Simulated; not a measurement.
Here is the system:

End structure of monolayer 1H WSe2 under +2 % biaxial strain:

```
CELL_PARAMETERS angstrom
      3.38663     0.00000     0.00000
     -1.69331     2.93291     0.00000
      0.00000     0.00000    22.50000
ATOMIC_POSITIONS crystal
  W  0.33333 0.66667 0.50000
  Se 0.66667 0.33333 0.57350
  Se 0.66667 0.33333 0.42650
```

Slab: 3 atoms; k 12x12x1, smearing 0.025 eV, dipole-corrected; all atoms relaxed; symmetry of the start imposed; no spin, no spin-orbit, no U.

Question: What is the computed gap of the slab on its k-mesh (PBE run with an electronic-structure code)?

Answer: 1.32 eV

Question: Estimate the highest filled level below the top vacuum level that PBE returns for this input.

Answer: 5.19 eV
